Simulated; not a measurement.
Step by step: formation energy of V_Be in Be (hcp, P6₃/mmc)

This concerns the formation energy of V_Be in Be (hcp, P6₃/mmc). Reaction: 35 Be (hcp) → cell A.

A: a supercell of 36 sites of Be (hcp, P6₃/mmc) with one empty Be site amid 12 Be; spin state with PBE: run without spin.

The program with PAW potentials; structures come from PBE relaxations, nuclei static, no net charge. The program runs with its PAW set soft_1. Larger cells are relaxed from a start prepared with the learned potential CHGNet, on a coarser mesh till forces fall under 0.03 eV/Å, which some starts already meet. A dispersion term (D3(BJ), or D4 for r2SCAN) was computed beside these levels and is taken off wherever the name lacks it. Space groups of crystals are read within 0.01 Å. Mesh and cell size may move defect energies by 0.1 eV or more. Cell A has symmetry P-6m2 within 0.02 Å and got no random move, so less symmetric positions, which may lie lower, weren't tried.

Total energies of the cells in eV, at zero smearing width. They compare only within one column; the weights balance every element.

```tsv
cell	atoms	weight	PBE
A: Be:V_Be	35	+1	-3245.75186
Be (hcp)	36	−35/36	-3339.43444
```

PBE: (-3245.75186) − 35/36 × (-3339.43444) = 0.921 eV.

What follows from the PBE value: With the reservoirs of the reaction as written, and without entropy terms or charged states, the share of sites that hold the defect in equilibrium is exp(−0.92 eV/k_BT) = 2.3×10^-5 at 1000 K.
